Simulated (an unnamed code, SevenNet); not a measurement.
For InSe (P-6m2, No. 187; cell taken from a computed entry), the machine-learned potential SevenNet-0 (trained on PBE and PBE+U data) gives:

| Property | Value |
|---|---|
| lattice parameter a | 4.084 Å |
| lattice parameter c | 19.599 Å |

### Question
What does r²SCAN (unnamed code, plane waves, PAW) give for the same quantities?

### Answer

- lattice constant a: 4.043 Å (decreases by 1.0 %)
- lattice parameter c: 17.393 Å (falls by 11 %)

Changes are worked out from the printed values.

Unless a cell is named, each level is at its own relaxed cell (SevenNet-0 35.38, r²SCAN 30.78 Å³/atom).

Caveats: this InSe is layered, and neither r²SCAN as run here nor the PBE data behind SevenNet-0 has a dispersion term, which matters for the spacing of the layers; both cells have the same layers and stacking, and c differs mostly through the gap between layers; the relaxation could not lower the start's symmetry, so the cell can be a saddle point above a distorted one (SevenNet-0). The unnamed code's density-functional and Hartree–Fock values are scalar-relativistic unless marked +SOC, with PAW data made under PBE.
